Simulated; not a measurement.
WTe2 (model structure, started from the anatase type, I4₁/amd, No. 141, 6 atoms in the cell): volume per atom by level of theory

No measured value is used here. The PBE-D3(BJ) relaxation collapsed along c into another structure of the same symmetry (c = 9.95 Å, against 13.89 Å under PBEsol), so its volume isn't that of the same structure.

| level (code) | value (Å³/atom) |
|---|---|
| PBE | (withheld) |
| PBEsol | 30.77 |
| PBE-D3(BJ) | 25.04 |

**Question.** What belongs in the gaps?

**Answer.** 
- PBE, value (Å³/atom): 32.01

Density-functional levels without +SOC have no spin–orbit coupling. PBE-D3(BJ): a distance lies near a switch of the dispersion term, which can move the cell. The program's density-functional and Hartree–Fock values are scalar-relativistic unless marked +SOC, with PAW data made under PBE.

A model structure was made by putting elements into a prototype or built by hand; it is no filed structure, need not be a known phase, and can be a saddle point held by its symmetry.
